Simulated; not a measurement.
## BN, pressure series

Take BN in the h-BN type structure (space group P6_3/mmc, No. 194; layered, stacked along the Cartesian z axis) as the base.

```
BN
1.0
    2.50046     0.00000     0.00000
   -1.25023     2.16546     0.00000
    0.00000     0.00000     6.41170
B N
2 2
Direct
  0.33333   0.66667   0.25000
  0.66667   0.33333   0.75000
  0.33333   0.66667   0.75000
  0.66667   0.33333   0.25000
```

Cell and atoms are relaxed at each pressure.

Levels (PAW): PBEsol-D3(BJ) (420 eV, without spin-orbit coupling); r2SCAN (500 eV, no spin-orbit coupling); HSE06 (420 eV, without spin-orbit coupling); PBEsol+SOC (420 eV, noncollinear with spin-orbit coupling).

Band gaps by level, all at the geometries relaxed with PBEsol-D3(BJ):

```json
[
 {"case": "base", "PBEsol-D3(BJ)": "4.08 eV", "r2SCAN": "4.75 eV", "HSE06": "5.49 eV", "PBEsol+SOC": "4.08 eV"},
 {"case": "pressure −1 GPa", "PBEsol-D3(BJ)": "4.16 eV", "r2SCAN": "4.81 eV", "HSE06": "5.56 eV", "PBEsol+SOC": "4.16 eV"},
 {"case": "pressure 1.8 GPa", "PBEsol-D3(BJ)": "4.00 eV", "r2SCAN": "4.69 eV", "HSE06": "5.43 eV", "PBEsol+SOC": "4.00 eV"},
 {"case": "pressure 4.2 GPa", "PBEsol-D3(BJ)": "3.96 eV", "r2SCAN": "4.66 eV", "HSE06": "5.40 eV", "PBEsol+SOC": "3.96 eV"},
 {"case": "pressure 9 GPa", "PBEsol-D3(BJ)": "3.87 eV", "r2SCAN": "4.59 eV", "HSE06": "5.32 eV", "PBEsol+SOC": "3.87 eV"},
 {"case": "pressure 18 GPa", "PBEsol-D3(BJ)": "3.80 eV", "r2SCAN": "4.54 eV", "HSE06": "5.22 eV", "PBEsol+SOC": "3.80 eV"},
 {"case": "pressure 45 GPa", "PBEsol-D3(BJ)": "3.55 eV", "r2SCAN": "4.35 eV", "HSE06": "5.00 eV", "PBEsol+SOC": "3.55 eV"},
 {"case": "pressure 60 GPa", "PBEsol-D3(BJ)": "3.49 eV", "r2SCAN": "4.30 eV", "HSE06": "4.92 eV", "PBEsol+SOC": "3.49 eV"}
]
```

Single points use the geometry relaxed with PBEsol-D3(BJ). HSE06 was sampled on its mesh, a few special points and the semilocal edge points, so its gap is an upper bound. From pressure 18 GPa on, the axis ratios lie over 15 % from the base's, so the cell there is far from its starting form. Differences between runs with and without spin-orbit coupling are approximate. Load acts through the strain it causes; cell and atoms are relaxed under it. No phonon test of stability was made. No other phases were tried under pressure. The relaxations include the D3(BJ) dispersion term; the single points at the other levels don't, which leaves their gaps at fixed geometry unchanged.
